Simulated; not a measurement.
Take GaN in the zinc blende structure (space group F-43m, No. 216; a = 4.549 Å) as the base. Axes: x, y, z lie along the cube axes.

Method: PBE/PAW, without spin-orbit coupling.

For the base:

The valence-band top at Γ is 0.00, 0.00, 0.00 eV and the pressure is 0.00 GPa.

Modification: biaxial strain +0.59 %, plane normal [001], relaxed out of plane (Cartesian); in-plane vectors clamped, the third vector and the atoms free.

Task: Predict the new valence-band top at Γ.

Result: The valence-band top at Γ (three highest levels, from the VBM) becomes 0.00, -0.05, -0.05 eV (base: 0.00, 0.00, 0.00 eV).

Task: How does this affect the pressure?

Result: The pressure (mean of the normal stresses, compression positive) goes from zero to -0.96 GPa.

Task: Predict the new out-of-plane strain.

Result: The out-of-plane strain comes out as -0.61 %.

Task: How does this affect the energy relative to the base?

Result: The energy rises by 0.6 meV/atom.

The levels and masses belong to the bands next to the band gap. Whether these cells are dynamically stable was not tested. This is not the structure that GaN has at room temperature and ambient pressure.
